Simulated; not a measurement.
# Effect of biaxial strain +1.50 %, plane normal [001], relaxed out of plane on BeTe

Take BeTe in the zinc blende structure (space group F-43m, No. 216; a = 5.554 Å) as the base. Axes: x, y, z lie along the cube axes.

It is then changed as follows: biaxial strain +1.50 %, plane normal [001], relaxed out of plane (Cartesian); in-plane vectors clamped, the third vector and the atoms free.

Method: LDA/PAW, no SOC. Settings: 10×10×10 k-points, 0.05 eV Fermi–Dirac smearing.

```json
[
 {"quantity": "volume per atom", "base": "21.42 Å³", "changed": "21.80 Å³", "shift": "+0.38 Å³"},
 {"quantity": "space group", "base": "F-43m (No. 216)", "changed": "I-4m2 (No. 119)", "shift": "–"},
 {"quantity": "shortest interatomic distance", "base": "2.405 Å", "changed": "2.419 Å", "shift": "+0.014 Å"},
 {"quantity": "energy relative to the base (free energy F)", "base": "0 meV/atom", "changed": "+3.3 meV/atom", "shift": "+3.3 meV/atom"},
 {"quantity": "pressure (mean of the normal stresses, compression positive)", "base": "0.01 GPa", "changed": "-1.07 GPa", "shift": "-1.08 GPa"},
 {"quantity": "band gap", "base": "1.79 eV", "changed": "1.62 eV", "shift": "-0.17 eV"},
 {"quantity": "gap character", "base": "–", "changed": "indirect, Γ → M", "shift": "–"},
 {"quantity": "smallest direct gap", "base": "3.59 eV", "changed": "3.47 eV", "shift": "-0.114 eV"},
 {"quantity": "electron mass", "base": "1.3 mₑ along k, 0.24 mₑ across (at X)", "changed": "1.4 mₑ along k, 0.26 mₑ across (at M)", "shift": "–"},
 {"quantity": "valence-band top at Γ (three highest levels, from the VBM)", "base": "0.00, 0.00, 0.00 eV", "changed": "0.00, -0.14, -0.14 eV", "shift": "–"},
 {"quantity": "out-of-plane strain", "base": "–", "changed": "-1.23 %", "shift": "–"},
 {"quantity": "ratio −ε⊥/ε∥", "base": "–", "changed": "0.82", "shift": "–"},
 {"quantity": "mean in-plane stress (compression positive)", "base": "–", "changed": "-1.6 GPa", "shift": "–"}
]
```

Final structure (turned so that z lies along the plane normal):

```yaml
crystal:
  lattice:
    - [3.98636, 0.00000, 0.00000]
    - [0.00000, 3.98636, 0.00000]
    - [1.99318, -1.99318, 2.74310]
  atoms:
    - { symbol: Be, position: [0.00000, 0.00000, 0.00000] }
    - { symbol: Te, position: [0.75000, 0.75000, 0.50000] }
```

With Te present, leaving out spin-orbit coupling can change the band edges. Effective masses come from finite differences of ±0.01 Å⁻¹. Along k means along the line from Γ to the band edge. Stability against distortions was not tested. k-point labels follow each cell's own Brillouin zone.
